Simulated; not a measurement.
Worked example: self-consistent single point of TlCl (Fm-3m, 2 atoms in the cell) in the unnamed code.

Method: LDA (PW92) with spin-orbit coupling, default PAW files made with PBE (plane waves; the unnamed code).

```
CELL_PARAMETERS angstrom
      0.00000     3.21955     3.21955
      3.21955     0.00000     3.21955
      3.21955     3.21955     0.00000
ATOMIC_POSITIONS crystal
  Tl 0.00000 0.00000 0.00000
  Cl 0.50000 0.50000 0.50000
```

Reference input (self-consistent single point, DFT, LDA (PW92), plane waves, default PAW files made with PBE): basis.ecutwfc = 30.9 Ry; kpoints.mp_grid.grid = 5 5 5; hamiltonian.xc = lda; hamiltonian.pseudopotentials = {kind: paw} (the program's default PAW files); scf.occupations.method = fermi_dirac; scf.occupations.width = 0.0007 Ry. This run's input differs from it in these lines:

Unnamed-code input:
```diff
@@ -16,2 +16,5 @@
   pseudopotentials: { kind: paw }
+magnetization:
+  noncollinear: true
+  spin_orbit: true
 scf:
```

The program printed (abridged):

```
SCF iter   1: F=—  HF=-12227.029041 eV  |F-HF|=—  |Δ(HF+E_count)|=         —  Δρ=4.12e-2  dr2=2.16e0  dr2_m=0.00e0 (ungated)  ethr=3.10e-3  |M|=0.00e0 ∫|m|=0.00e0 μB  |m|>n=0.0e0 m-floor=0.0e0 τ_xc=0.0e0  β_m=0.30  ⟨swp⟩=8.2  Hψ=757  notcnv=0
all-band conjugate gradients solve this SCF's bands
preconditioner: auto → none
   [... lines left out ...]
SCF iter   6: F=—  HF=-12226.326078 eV  |F-HF|=—  |Δ(HF+E_count)|=   8.10e-7  Δρ=1.28e-5  dr2=1.13e-7  dr2_m=0.00e0 (ungated)  ethr=2.16e-8  |M|=0.00e0 ∫|m|=0.00e0 μB  |m|>n=0.0e0 m-floor=0.0e0 τ_xc=0.0e0  β_m=0.84  ⟨swp⟩=2.6  Hψ=210  notcnv=0  defer=24
SCF iter   7: F=-12226.326078 eV  HF=-12226.326078 eV  |F-HF|=3.49e-10  |Δ(HF+E_count)|=   3.34e-8  Δρ=1.08e-6  dr2=5.25e-10  dr2_m=0.00e0 (ungated)  ethr=5.00e-10  |M|=0.00e0 ∫|m|=0.00e0 μB  |m|>n=0.0e0 m-floor=0.0e0 τ_xc=0.0e0  ⟨swp⟩=10.3  Hψ=582  notcnv=0
SCF 1 converged in 7 iterations: F = -12226.326078 eV  dr2 = 5.25e-10
Magnetization: |M| = 0.0000 μB,  M = (+0.0000, +0.0000, +0.0000) μB
Absolute magnetization: 0.0000 μB (∫|m|)
  site 0: m = (+0.0000, +0.0000, +0.0000) μB, |m| = 0.0000 μB  (R = 1.33 Å)
  site 1: m = (+0.0000, +0.0000, +0.0000) μB, |m| = 0.0000 μB  (R = 1.33 Å)
Free energy (F): -12226.326078 eV
Internal energy: -12226.326078 eV  (E = F + TS)
E sigma→0 (E₀):  -12226.326078 eV
Fermi energy:    4.380589 eV
--- Forces (eV/Å), atoms counted from 1 ---
  atom   1  Tl     0.00000000    -0.00000000    -0.00000000
  atom   2  Cl     0.00000000     0.00000000     0.00000000
--- Stress (GPa, compression-positive) ---
       -2.735535       0.000000       0.000000
        0.000000      -2.735535      -0.000000
        0.000000      -0.000000      -2.735535
  P = ⅓ Tr σ = -2.7355 GPa (-27.355 kbar)
  The stress holds the Pulay correction. Without it, at fixed plane waves, as pw.x and ABINIT print it: P = -2.7505 GPa
```

The run converged in 7 iterations. Against the reference run the pressure goes from -2.55 to -2.74 GPa and the gap on the mesh goes from 2.749 to 2.523 eV.

The starting cell comes from a database of computed structures (which also holds hypothetical and non-ambient phases and stackings), without a prior relaxation at this level. The unnamed code's pressure includes its estimate of the finite-basis (Pulay) stress.
